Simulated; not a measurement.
Consider AlAs in the zinc blende structure (space group F-43m, No. 216; a = 5.675 Å).

It is then changed as follows: every As is replaced by N; the structure is relaxed again.

Levels (PAW): PBEsol (420 eV, no SOC); r2SCAN (500 eV, no spin-orbit coupling); HSE06 (420 eV, no SOC).

At the geometry relaxed with PBEsol, these levels gave the following band gaps, in shuffled order: (a) 4.55 eV, (b) 3.94 eV, (c) 3.19 eV.

### Question
Match each gap to its level.

### Answer
(a) HSE06; (b) r2SCAN; (c) PBEsol.

Single points use the geometry relaxed with PBEsol. HSE06 gaps are upper bounds (no full band path). No phonon test of stability was made. This is not the structure that AlN has at room temperature and ambient pressure.
